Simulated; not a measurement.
Consider this model of amorphous IGZO (In₁₀Ga₁₀Zn₁₀O₄₀). The frame is taken from the quench, at a set temperature of 300 K (mean kinetic temperature of the stretch 324 K), run with the CHGNet potential and a short-range wall. O atoms were pushed apart under 1.9 Å during the dynamics, to hinder bonds among them. The volume is set by the preparation, not predicted. It is a model cell: composition and starting density were chosen by hand, and all elements were melted together. The stretch lasted under a few ps.

```yaml
crystal:
  lattice:
    - [9.49264, 0.00000, 0.00000]
    - [0.00000, 9.49264, 0.00000]
    - [0.00000, 0.00000, 9.49264]
  atoms:
    - { symbol: In, position: [0.43419, 0.75687, 0.84985] }
    - { symbol: In, position: [0.74757, 0.98115, 0.34748] }
    - { symbol: In, position: [0.15711, 0.36560, 0.49983] }
    - { symbol: In, position: [0.71291, 0.73791, 0.68573] }
    - { symbol: In, position: [0.40447, 0.12244, 0.01230] }
    - { symbol: In, position: [0.02902, 0.44201, 0.11597] }
    - { symbol: In, position: [0.71607, 0.92150, 0.98463] }
    - { symbol: In, position: [0.98977, 0.81582, 0.15956] }
    - { symbol: In, position: [0.46438, 0.19681, 0.32651] }
    - { symbol: In, position: [0.23290, 0.50236, 0.79982] }
    - { symbol: Ga, position: [0.89391, 0.40631, 0.76663] }
    - { symbol: Ga, position: [0.00083, 0.06728, 0.59178] }
    - { symbol: Ga, position: [0.78814, 0.58115, 0.01774] }
    - { symbol: Ga, position: [0.82147, 0.30124, 0.41525] }
    - { symbol: Ga, position: [0.07893, 0.12924, 0.24780] }
    - { symbol: Ga, position: [0.34977, 0.13372, 0.69991] }
    - { symbol: Ga, position: [0.04641, 0.11819, 0.91170] }
    - { symbol: Ga, position: [0.19417, 0.68995, 0.29797] }
    - { symbol: Ga, position: [0.42265, 0.50537, 0.14674] }
    - { symbol: Ga, position: [0.54435, 0.35129, 0.57629] }
    - { symbol: Zn, position: [0.42075, 0.59594, 0.47747] }
    - { symbol: Zn, position: [0.55583, 0.38183, 0.88143] }
    - { symbol: Zn, position: [0.70539, 0.64544, 0.31145] }
    - { symbol: Zn, position: [0.99024, 0.64157, 0.53867] }
    - { symbol: Zn, position: [0.74239, 0.14296, 0.72873] }
    - { symbol: Zn, position: [0.23158, 0.81310, 0.61594] }
    - { symbol: Zn, position: [0.42106, 0.83775, 0.20306] }
    - { symbol: Zn, position: [0.02053, 0.77360, 0.82455] }
    - { symbol: Zn, position: [0.76721, 0.23729, 0.08684] }
    - { symbol: Zn, position: [0.50383, 0.92214, 0.51371] }
    - { symbol: O, position: [0.94594, 0.40159, 0.57498] }
    - { symbol: O, position: [0.01119, 0.32192, 0.32127] }
    - { symbol: O, position: [0.20355, 0.82694, 0.15957] }
    - { symbol: O, position: [0.38934, 0.39757, 0.44732] }
    - { symbol: O, position: [0.98068, 0.98417, 0.33044] }
    - { symbol: O, position: [0.68599, 0.95329, 0.76004] }
    - { symbol: O, position: [0.66958, 0.34446, 0.71627] }
    - { symbol: O, position: [0.69168, 0.79455, 0.45942] }
    - { symbol: O, position: [0.99034, 0.20615, 0.08187] }
    - { symbol: O, position: [0.38007, 0.33072, 0.75755] }
    - { symbol: O, position: [0.22211, 0.51145, 0.21480] }
    - { symbol: O, position: [0.23974, 0.08729, 0.87946] }
    - { symbol: O, position: [0.98153, 0.63931, 0.00558] }
    - { symbol: O, position: [0.70967, 0.19901, 0.28372] }
    - { symbol: O, position: [0.95782, 0.93671, 0.95962] }
    - { symbol: O, position: [0.31825, 0.78096, 0.43524] }
    - { symbol: O, position: [0.50579, 0.65155, 0.66863] }
    - { symbol: O, position: [0.22101, 0.71663, 0.81431] }
    - { symbol: O, position: [0.47308, 0.31412, 0.12333] }
    - { symbol: O, position: [0.67820, 0.70660, 0.91337] }
    - { symbol: O, position: [0.00738, 0.67935, 0.34800] }
    - { symbol: O, position: [0.48738, 0.89954, 0.01312] }
    - { symbol: O, position: [0.78245, 0.40041, 0.94642] }
    - { symbol: O, position: [0.20006, 0.55416, 0.57499] }
    - { symbol: O, position: [0.80982, 0.51394, 0.19437] }
    - { symbol: O, position: [0.89248, 0.63303, 0.72324] }
    - { symbol: O, position: [0.37755, 0.93187, 0.68009] }
    - { symbol: O, position: [0.81897, 0.12126, 0.52628] }
    - { symbol: O, position: [0.02905, 0.87361, 0.63117] }
    - { symbol: O, position: [0.93999, 0.17912, 0.75984] }
    - { symbol: O, position: [0.68592, 0.43698, 0.43899] }
    - { symbol: O, position: [0.05116, 0.40794, 0.87520] }
    - { symbol: O, position: [0.50361, 0.16018, 0.55701] }
    - { symbol: O, position: [0.42008, 0.53995, 0.95308] }
    - { symbol: O, position: [0.18476, 0.16005, 0.56456] }
    - { symbol: O, position: [0.27206, 0.13151, 0.20928] }
    - { symbol: O, position: [0.49803, 0.64379, 0.25128] }
    - { symbol: O, position: [0.63288, 0.14501, 0.97334] }
    - { symbol: O, position: [0.76866, 0.82442, 0.18458] }
    - { symbol: O, position: [0.52264, 0.98472, 0.32365] }
```

These are PBE, scalar-relativistic without spin-orbit coupling (plane waves to 420 eV, PAW) values and carry that method's errors. Sampling: the zone centre alone; Fermi-Dirac width 0.02 eV; no spin polarisation.

Question: What static pressure (without the ions' kinetic part) does the frame have on this sampling and cutoff?

Answer: 3.19 GPa

Question: What forces act on the atoms?

Answer: 
```tsv
atom	Fx	Fy	Fz
In1	0.52	0.41	0.91
In2	1.10	0.26	0.27
In3	-0.43	-0.97	-1.37
In4	-0.90	0.89	-0.96
In5	0.56	-0.33	1.39
In6	-0.06	0.13	0.25
In7	-0.41	0.36	-0.89
In8	-1.05	0.44	-0.61
In9	-0.28	1.09	-0.40
In10	0.47	-0.88	0.14
Ga11	-1.19	0.18	-0.96
Ga12	0.40	-0.48	-0.11
Ga13	-0.36	1.29	-0.80
Ga14	0.81	1.12	0.77
Ga15	0.41	0.74	0.10
Ga16	-1.34	-0.15	-1.22
Ga17	-0.23	-0.46	0.45
Ga18	1.08	-0.09	1.24
Ga19	-1.48	-1.30	-0.37
Ga20	0.10	1.32	-1.43
Zn21	-0.06	1.10	0.24
Zn22	0.03	0.38	0.62
Zn23	0.06	-0.66	0.59
Zn24	-0.32	-0.50	0.61
Zn25	-1.56	-0.41	-0.04
Zn26	-1.33	-0.24	-0.28
Zn27	-0.13	0.36	0.14
Zn28	-0.33	0.24	0.87
Zn29	0.00	0.90	0.59
Zn30	-0.48	-0.64	0.87
O31	-0.28	-0.12	-0.18
O32	0.56	-1.32	0.30
O33	1.49	-0.20	-0.02
O34	0.41	-0.99	-0.29
O35	0.38	0.78	-0.49
O36	0.07	-1.09	-0.10
O37	1.35	-0.28	0.95
O38	-0.14	-0.08	1.32
O39	0.01	-0.15	-0.40
O40	0.11	-0.86	-0.22
O41	0.80	-0.16	-0.43
O42	-0.40	0.44	-0.70
O43	-0.15	0.81	0.62
O44	0.26	-0.46	-0.84
O45	0.03	0.31	-0.24
O46	0.02	-0.90	-0.80
O47	0.19	-0.40	-0.63
O48	-0.23	0.69	-0.07
O49	0.01	0.57	0.36
O50	0.08	-0.39	0.45
O51	0.16	-0.15	-0.16
O52	-1.02	0.39	0.25
O53	-0.18	-0.26	-0.75
O54	-0.08	1.56	1.00
O55	0.05	-0.38	0.37
O56	0.94	-0.85	-0.32
O57	1.29	1.16	0.37
O58	0.61	-0.02	-0.61
O59	0.23	0.73	0.04
O60	1.03	-0.54	0.48
O61	-1.52	0.18	0.90
O62	2.24	-0.33	1.11
O63	-0.48	-0.87	-0.12
O64	-0.01	0.08	-0.49
O65	-0.43	-0.91	0.39
O66	-0.09	0.07	0.26
O67	0.15	0.33	0.44
O68	-0.31	-0.79	-0.71
O69	-0.26	0.68	-0.76
O70	-0.54	-0.36	-0.90
```
(forces in eV/Å)
